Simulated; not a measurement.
A periodic model of molten Se64: The frame is taken from the liquid, at a set temperature of 800 K (mean kinetic temperature of the stretch 823 K), run with the CHGNet potential and a short-range wall. The volume is set by the preparation, not predicted. It is a model cell: composition and starting density were chosen by hand, and all elements were melted together. Levels lie close to the Fermi energy in this frame, and no moments were tried. The stretch lasted under a few ps.

```yaml
crystal:
  lattice:
    - [12.37830, 0.00000, 0.00000]
    - [0.00000, 12.37830, 0.00000]
    - [0.00000, 0.00000, 12.37830]
  atoms:
    - { symbol: Se, position: [0.10258, 0.64020, 0.93945] }
    - { symbol: Se, position: [0.94152, 0.00060, 0.84393] }
    - { symbol: Se, position: [0.01058, 0.26029, 0.75409] }
    - { symbol: Se, position: [0.57957, 0.50987, 0.71814] }
    - { symbol: Se, position: [0.92721, 0.58558, 0.34513] }
    - { symbol: Se, position: [0.79642, 0.85203, 0.70660] }
    - { symbol: Se, position: [0.86926, 0.37155, 0.15451] }
    - { symbol: Se, position: [0.26854, 0.68659, 0.69955] }
    - { symbol: Se, position: [0.41942, 0.43661, 0.96967] }
    - { symbol: Se, position: [0.24235, 0.84681, 0.58629] }
    - { symbol: Se, position: [0.82180, 0.14796, 0.85905] }
    - { symbol: Se, position: [0.94568, 0.96121, 0.45815] }
    - { symbol: Se, position: [0.40552, 0.80854, 0.75897] }
    - { symbol: Se, position: [0.69486, 0.49507, 0.46074] }
    - { symbol: Se, position: [0.40919, 0.50321, 0.42551] }
    - { symbol: Se, position: [0.56860, 0.90636, 0.37892] }
    - { symbol: Se, position: [0.89426, 0.83444, 0.22452] }
    - { symbol: Se, position: [0.42644, 0.05176, 0.52058] }
    - { symbol: Se, position: [0.58149, 0.13460, 0.45702] }
    - { symbol: Se, position: [0.54375, 0.11921, 0.81756] }
    - { symbol: Se, position: [0.93373, 0.44088, 0.96470] }
    - { symbol: Se, position: [0.13526, 0.94731, 0.97125] }
    - { symbol: Se, position: [0.57632, 0.90139, 0.94765] }
    - { symbol: Se, position: [0.26041, 0.35873, 0.24280] }
    - { symbol: Se, position: [0.26869, 0.23120, 0.42894] }
    - { symbol: Se, position: [0.02762, 0.55130, 0.54675] }
    - { symbol: Se, position: [0.88833, 0.90124, 0.04989] }
    - { symbol: Se, position: [0.32980, 0.15014, 0.95239] }
    - { symbol: Se, position: [0.34616, 0.83130, 0.25055] }
    - { symbol: Se, position: [0.72040, 0.27281, 0.13982] }
    - { symbol: Se, position: [0.14641, 0.53875, 0.10474] }
    - { symbol: Se, position: [0.12887, 0.85574, 0.72973] }
    - { symbol: Se, position: [0.06152, 0.77857, 0.14029] }
    - { symbol: Se, position: [0.76913, 0.45728, 0.87486] }
    - { symbol: Se, position: [0.13160, 0.41661, 0.45025] }
    - { symbol: Se, position: [0.57373, 0.62899, 0.56755] }
    - { symbol: Se, position: [0.84367, 0.10654, 0.31957] }
    - { symbol: Se, position: [0.45625, 0.61763, 0.30267] }
    - { symbol: Se, position: [0.70906, 0.28208, 0.50818] }
    - { symbol: Se, position: [0.96789, 0.60517, 0.12206] }
    - { symbol: Se, position: [0.77925, 0.69729, 0.83417] }
    - { symbol: Se, position: [0.89671, 0.16923, 0.63078] }
    - { symbol: Se, position: [0.85305, 0.66158, 0.66561] }
    - { symbol: Se, position: [0.99278, 0.20585, 0.25884] }
    - { symbol: Se, position: [0.87694, 0.17106, 0.06871] }
    - { symbol: Se, position: [0.99192, 0.27118, 0.46301] }
    - { symbol: Se, position: [0.69516, 0.57264, 0.03154] }
    - { symbol: Se, position: [0.25000, 0.07285, 0.16055] }
    - { symbol: Se, position: [0.51219, 0.60528, 0.01571] }
    - { symbol: Se, position: [0.69754, 0.81061, 0.10049] }
    - { symbol: Se, position: [0.79181, 0.33145, 0.67449] }
    - { symbol: Se, position: [0.32920, 0.10967, 0.66680] }
    - { symbol: Se, position: [0.47998, 0.80121, 0.51480] }
    - { symbol: Se, position: [0.12557, 0.12281, 0.47635] }
    - { symbol: Se, position: [0.83045, 0.81172, 0.49621] }
    - { symbol: Se, position: [0.40745, 0.34745, 0.68918] }
    - { symbol: Se, position: [0.46420, 0.94885, 0.08113] }
    - { symbol: Se, position: [0.26088, 0.98888, 0.31389] }
    - { symbol: Se, position: [0.57031, 0.00620, 0.67888] }
    - { symbol: Se, position: [0.25066, 0.80362, 0.92583] }
    - { symbol: Se, position: [0.44247, 0.37978, 0.27307] }
    - { symbol: Se, position: [0.29159, 0.41527, 0.80139] }
    - { symbol: Se, position: [0.03219, 0.71961, 0.42801] }
    - { symbol: Se, position: [0.46748, 0.14992, 0.06819] }
```

Computed with PBE, scalar-relativistic without spin-orbit coupling, PAW (unnamed code default set, large-core Se) (plane waves to 420 eV). Sampling: one k-point at (1/4, 1/4, 1/4); Fermi-Dirac width 0.1 eV; no spin polarisation. One k-point is coarse where levels lie close to the Fermi energy, as here: forces can move by some tenths of an eV/Å on a denser mesh.

### Question
What static pressure (without the ions' kinetic part) does the frame have on this sampling and cutoff?

### Answer
3.07 GPa

### Question
List the forces that the calculation returns.

### Answer

| atom | Fx | Fy | Fz |
|---|---|---|---|
| Se1 | 0.70 | -0.20 | -0.11 |
| Se2 | -0.22 | -0.04 | 0.10 |
| Se3 | 0.43 | 0.36 | 0.05 |
| Se4 | -0.44 | -0.43 | 0.26 |
| Se5 | -0.46 | -0.39 | -1.26 |
| Se6 | 0.11 | -0.05 | 0.03 |
| Se7 | 1.11 | 2.23 | 0.54 |
| Se8 | 0.88 | -0.55 | -0.86 |
| Se9 | -0.29 | 0.13 | 0.48 |
| Se10 | -0.24 | -0.03 | -1.33 |
| Se11 | 0.05 | -0.34 | 0.60 |
| Se12 | -0.58 | 0.11 | 0.03 |
| Se13 | 0.73 | -0.56 | 0.69 |
| Se14 | 0.01 | -0.54 | -0.35 |
| Se15 | -0.39 | -1.46 | 1.68 |
| Se16 | -0.05 | -0.44 | 0.34 |
| Se17 | 0.06 | 0.05 | 1.29 |
| Se18 | -1.62 | -0.98 | 0.68 |
| Se19 | 1.45 | 0.53 | -1.08 |
| Se20 | 0.03 | -0.15 | 0.03 |
| Se21 | 0.21 | -0.33 | -0.41 |
| Se22 | 0.21 | 0.24 | 0.31 |
| Se23 | 1.45 | -0.80 | -0.15 |
| Se24 | 0.11 | -0.72 | -0.32 |
| Se25 | 0.65 | 0.40 | -0.34 |
| Se26 | 0.48 | 0.07 | 0.49 |
| Se27 | -1.24 | 0.34 | -1.20 |
| Se28 | -0.70 | 0.67 | -1.10 |
| Se29 | -0.10 | -0.98 | 0.43 |
| Se30 | -1.03 | -1.03 | -0.23 |
| Se31 | 0.45 | -0.46 | -0.69 |
| Se32 | -1.65 | 0.44 | 0.84 |
| Se33 | 0.41 | 0.24 | 0.83 |
| Se34 | -0.25 | -0.06 | -0.07 |
| Se35 | 0.25 | 0.12 | 0.22 |
| Se36 | 0.97 | -1.18 | 0.02 |
| Se37 | 0.57 | -0.45 | 0.15 |
| Se38 | 0.61 | 2.50 | -1.73 |
| Se39 | -0.60 | 1.60 | -0.85 |
| Se40 | -0.60 | 0.27 | 1.16 |
| Se41 | -0.78 | 0.05 | 1.51 |
| Se42 | -0.05 | -0.34 | 0.49 |
| Se43 | 0.33 | -0.13 | -0.84 |
| Se44 | -0.55 | -0.54 | 0.13 |
| Se45 | -0.59 | -1.43 | -1.09 |
| Se46 | 0.02 | 0.82 | 0.09 |
| Se47 | 0.39 | 0.01 | 0.07 |
| Se48 | -0.67 | 1.07 | -1.78 |
| Se49 | -0.65 | -0.30 | -0.40 |
| Se50 | 0.31 | 1.01 | -1.06 |
| Se51 | 0.02 | -0.02 | 0.08 |
| Se52 | -0.66 | 0.96 | 0.14 |
| Se53 | 0.06 | 1.14 | -0.72 |
| Se54 | -0.35 | -0.37 | 0.35 |
| Se55 | -0.42 | 1.09 | -0.25 |
| Se56 | 1.48 | -0.58 | -1.31 |
| Se57 | -0.80 | 0.55 | 0.79 |
| Se58 | 0.08 | -1.20 | 1.80 |
| Se59 | 0.98 | -0.76 | 0.38 |
| Se60 | -0.21 | 0.51 | 0.34 |
| Se61 | -0.36 | -0.46 | 0.10 |
| Se62 | -0.69 | 0.99 | 1.28 |
| Se63 | 0.72 | -0.41 | 0.02 |
| Se64 | 0.94 | 0.22 | 0.73 |
(forces in eV/Å)
